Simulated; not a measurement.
Take PbI2 in the CdI2 type structure (space group P-3m1, No. 164; a = 4.4389 Å, c = 6.7413 Å; layered) as the base.

Perturbation: Ge takes the place of Pb on all its sites; the structure is relaxed again.

Levels (PAW): PBEsol-D3(BJ) (420 eV, spin-orbit coupling left out); r2SCAN (500 eV, scalar-relativistic without spin-orbit coupling); HSE06 (420 eV, no spin-orbit coupling).

At the geometry relaxed with PBEsol-D3(BJ), these levels gave the following band gaps, in shuffled order: (a) 2.36 eV, (b) 1.67 eV, (c) 2.02 eV.

### Question
Match each gap to its level.

### Answer
(a) HSE06; (b) PBEsol-D3(BJ); (c) r2SCAN.

Single points use the geometry relaxed with PBEsol-D3(BJ). The hybrid gap comes from the SCF mesh plus the semilocal run's edge points and a few special points and is an upper bound. With I present, leaving out spin-orbit coupling can change the band edges. Stability against distortions was not tested.
